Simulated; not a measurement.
A set of related cells and their density of states at the Fermi level.

Cell A: W (bcc, Im-3m), 1 atom in the cell; spin state with r2SCAN: run without spin, k-point mesh 26×26×26 on the run's own vectors.
```
W
1.0
   -1.58438     1.58438     1.58438
    1.58438    -1.58438     1.58438
    1.58438     1.58438    -1.58438
W
1
Cartesian
  0.00000   0.00000   0.00000
```

Cell B: W (Pm-3n), 8 atoms in the cell; this is a structure built by hand that this text hasn't matched to a measured one; spin state with r2SCAN: run without spin, k-point mesh 10×10×10 on the run's own vectors.
```xyz
8
Lattice="5.0539 0.0000 0.0000 0.0000 5.0539 0.0000 0.0000 0.0000 5.0539" Properties=species:S:1:pos:R:3 pbc="T T T"
W      0.0000     0.0000     0.0000
W      2.5269     2.5269     2.5269
W      1.2635     0.0000     2.5269
W      3.7904     0.0000     2.5269
W      2.5269     1.2635     0.0000
W      2.5269     3.7904     0.0000
W      0.0000     2.5269     1.2635
W      0.0000     2.5269     3.7904
```

All numbers come from an electronic-structure code, plane waves with PAW, the program's default PAW set, cutoff 500 eV. The structures are at rest with r2SCAN. Neutral cells; Fermi-Dirac smearing of at most 0.10 eV in the solids, energies taken to zero width. Cells are local rest points, mostly with their start's symmetry. Spin-orbit coupling is left out. A dispersion term ran beside these levels; it doesn't touch the electrons. Both spins, broadened by a Gaussian of 0.2 eV on the run's mesh.

Q: Give the density of states at the Fermi level (states/eV per atom) at the level r2SCAN, cell by cell.

A: 
| cell | r2SCAN |
|---|---|
| A | 0.41 |
| B | 0.30 |

With r2SCAN the value of A exceeds that of B by 0.11 states/eV per atom.
